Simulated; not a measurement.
**PbS, response to strain**

Start from PbS in the rock salt structure (space group Fm-3m, No. 225).

```yaml
crystal:
  lattice:
    - [0.00000, 2.98736, 2.98736]
    - [2.98736, 0.00000, 2.98736]
    - [2.98736, 2.98736, 0.00000]
  atoms:
    - { symbol: Pb, position: [0.00000, 0.00000, 0.00000] }
    - { symbol: S, position: [0.50000, 0.50000, 0.50000] }
```

Strains are applied to the cell and any free atomic positions relax.

Method: r2SCAN, scalar-relativistic without spin-orbit coupling.

Candidates:
(a) isotropic strain −1.00 %
(b) isotropic strain −2.00 %
(c) isotropic strain −2.50 %

For the base:

The band gap comes out as 0.69 eV.

Task: Order them by band gap, lowest first.

Result: (c) isotropic strain −2.50 % (0.38 eV), (b) isotropic strain −2.00 % (0.45 eV), (a) isotropic strain −1.00 % (0.58 eV)

With Pb present, spin-orbit coupling matters at the band edges: it narrows the gap of PbS. Without it, the gap of the unstrained crystal comes out above experiment here, although semilocal Kohn–Sham gaps usually fall short. Stability against distortions was not tested.
